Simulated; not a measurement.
The starting structures come from a database of crystals and need not be the phases stable at ambient conditions.

**Evanescent states of WO$_{3}$ (P4/nmm, not sure to be the ambient phase, 8 atoms a cell, 14.0 Å³ an atom, -2 GPa at this level) along the normal of (100)**

Computed with PBEsol (plane waves, PAW).

No gap correction and no spin-orbit coupling; mid-gap values are interpolated between computed energies.

Energies count from the valence-band top; κ is the least over a 8×6 mesh across the current.

```json
[
 {"E (eV)": "0.03", "κ (1/Å)": "0.087", "where": "off Γ"},
 {"E (eV)": "0.07", "κ (1/Å)": "0.120", "where": "Γ"},
 {"E (eV)": "0.12", "κ (1/Å)": "___", "where": "Γ"},
 {"E (eV)": "0.17", "κ (1/Å)": "___", "where": "Γ"},
 {"E (eV)": "0.23", "κ (1/Å)": "___", "where": "Γ"},
 {"E (eV)": "0.28", "κ (1/Å)": "___", "where": "Γ"},
 {"E (eV)": "0.33", "κ (1/Å)": "___", "where": "Γ"},
 {"E (eV)": "0.38", "κ (1/Å)": "___", "where": "Γ"},
 {"E (eV)": "0.42", "κ (1/Å)": "___", "where": "Γ"},
 {"E (eV)": "0.47", "κ (1/Å)": "0.058", "where": "Γ"},
 {"E (eV)": "0.53", "κ (1/Å)": "0.037", "where": "Γ"}
]
```

Question: Fill in the missing entries.

Answer: 
- 0.12, κ (1/Å): 0.116
- 0.17, κ (1/Å): 0.111
- 0.23, κ (1/Å): 0.106
- 0.28, κ (1/Å): 0.099
- 0.33, κ (1/Å): 0.092
- 0.38, κ (1/Å): 0.083
- 0.42, κ (1/Å): 0.072
